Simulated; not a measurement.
The reference is PbSe in the rock salt structure (space group Fm-3m, No. 225; a = 6.178 Å). Axes: x, y, z lie along the cube axes.

Method: r2SCAN, PAW, cutoff 500 eV, no spin-orbit coupling.

Base values:

| Property | Value |
|---|---|
| Shortest interatomic distance | 5.837 bohr |
| Pressure | -0.01 GPa |

Now apply this change: uniaxial strain ε_zz = −1.00 %, all other strain components held at zero; the atoms relax in the strained cell.

Estimate the effect on the pressure.

The pressure (mean of the normal stresses, compression positive) goes up by 0.54 GPa, from -0.01 GPa to 0.53 GPa.

Whether these cells are dynamically stable was not tested.
